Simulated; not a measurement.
# Worked sum: surface energy of the LaB6(100) slab, the mean of its two faces, with the listed reservoirs for the atoms in excess

Consider the surface energy of the LaB6(100) slab, the mean of its two faces, with the listed reservoirs for the atoms in excess. Reaction: 4 La (P6₃/mmc) + 16 LaB6 (Pm-3m) → cell A.

A: a slab of LaB6 (Pm-3m) cut along (100), 116 atoms, square cell of 8.31 Å (69.0 Å²), symmetry P4/mmm within 0.02 Å, 16.0 Å thick under 17 Å of vacuum, in-plane vectors held at the crystal's; planes from bottom to top: La4B4 | B16 | B4 | La4 | B4 | B16 | B4 | La4 | B4 | B16 | B4 | La4 | B4 | B16 | La4B4; all atoms within 0.5 Å of the crystal's sites, so no reconstruction; spin state with PBE: run without spin.

Setting: static, neutral cells (PAW) whose structures rest at the PBE level. The program runs with its PAW set soft_1. Other levels take these structures. The lattices are those relaxed with PBE, so at other levels the solids can be strained, which adds to the spread. Larger cells are relaxed from a start prepared with the learned potential CHGNet, on a coarser mesh till forces fall under 0.03 eV/Å, which some starts already meet. A dispersion term (D3(BJ), or D4 for r2SCAN) was computed beside these levels and is taken off wherever the name lacks it. Space groups of crystals are read within 0.01 Å. The runs are scalar-relativistic, without spin-orbit coupling.

Total energies of the cells in eV, at zero smearing width. They compare only within one column; the weights balance every element.

```tsv
cell	atoms	weight	PBE	RPBE
A: LaB6(100) slab	116	+1	-140030.02020	-140328.19167
La (P6₃/mmc)	4	−1	-25001.22015	-25039.85703
LaB6 (Pm-3m)	28	−4	-28758.88823	-28823.49992
```

PBE: (-140030.02020) − (-25001.22015) − 4 × (-28758.88823) = 6.7529 eV; dividing by 2 × 69.039 Å² and converting at 16.022 J/m² per eV/Å² gives 0.78 J/m².

RPBE: (-140328.19167) − (-25039.85703) − 4 × (-28823.49992) = 5.6650 eV; dividing by 2 × 69.039 Å² and converting at 16.022 J/m² per eV/Å² gives 0.66 J/m².
